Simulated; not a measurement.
# Parameter sweep on CrIn3 (R-3m, 4 atoms in the cell)

```xyz
4
Lattice="1.5555 0.8980 10.2830 -1.5555 0.8980 10.2830 0.0000 -1.7961 10.2830" Properties=species:S:1:pos:R:3 pbc="T T T"
Cr     0.0000     0.0000     0.0000
In     0.0000     0.0000    22.7110
In     0.0000     0.0000     8.1381
In     0.0000     0.0000    15.4245
```
Moments meant for the start (each program seeds them in its own way; μB, in the order of the atoms Cr In In In): 3.0 0.0 0.0 0.0.

Base run A: LDA (PW92), PAW files made with PBE, self-consistent single point.

Its settings: kpoints.mp_grid.grid = 8 8 8; hamiltonian.xc = lda; hamiltonian.pseudopotentials = {kind: paw} (the program's default PAW files); magnetization.spin_polarized = true; scf.occupations.method = cold; scf.occupations.width = 0.05 eV.

The starting cell comes from a database of computed structures (which also holds hypothetical and non-ambient phases and stackings), without a prior relaxation at this level. With one magnetic atom in the cell of run A only a parallel order is possible there. The supercells could hold others, but were started with all Cr moments parallel. The program's pressure includes its estimate of the finite-basis (Pulay) stress.

ΔF is the free energy per atom less that of run A. 

Runs:
- B: 2 x 1 x 1 supercell, mesh divided to match; kpoints.mp_grid.grid: 8 8 8 → 4 8 8
- C: 1 x 2 x 1 supercell, mesh divided to match; kpoints.mp_grid.grid: 8 8 8 → 8 4 8
- D: 1 x 1 x 2 supercell, mesh divided to match; kpoints.mp_grid.grid: 8 8 8 → 8 8 4
- E: 2 x 2 x 1 supercell, mesh divided to match; kpoints.mp_grid.grid: 8 8 8 → 4 4 8
- F: 2 x 2 x 1 supercell at the zone centre alone; kpoints.mp_grid.grid: 8 8 8 → 1 1 1; width narrowed by the program to 0.0291 eV
- G: 3 x 1 x 1 supercell, mesh divided and rounded up; kpoints.mp_grid.grid: 8 8 8 → 3 8 8

```
run  ΔF (meV/atom)  pressure (GPa)  largest force (eV/Å)  size of the net moment (μB/atom)  k-points  valence electrons
---  -------------  --------------  --------------------  --------------------------------  --------  -----------------
A             0.00           -2.38                 0.021                              0.67        65                 53
B             0.00           -2.38                 0.021                              0.67        78                106
C             0.00           -2.38                 0.021                              0.67        78                106
D             0.00           -2.38                 0.021                              0.67        78                106
E             0.00           -2.38                 0.021                              0.67        44                212
F           -367.0           -4.77                 0.516                              0.50         1                212
G             -2.2           -2.21                 0.045                              0.70        57                159
```

Run F against A: The free energy drops by 367 meV/atom, the pressure goes from -2.38 to -4.77 GPa, the largest force goes from 0.021 to 0.516 eV/Å and the size of the net moment goes from 0.67 to 0.50 μB/atom. This is an error of the k-point sampling, not an effect of the larger cell: run E, the same supercell on the matching mesh, repeats run A.

Run G against A: The free energy drops by 2.2 meV/atom, the pressure goes from -2.38 to -2.21 GPa, the largest force goes from 0.021 to 0.045 eV/Å and the size of the net moment hardly changes (0.67 to 0.70 μB/atom). This too comes from the k-point sampling, not from the larger cell: the crystal is the same, but the rounded-up mesh doesn't match that of run A.

Keys are those of the program.
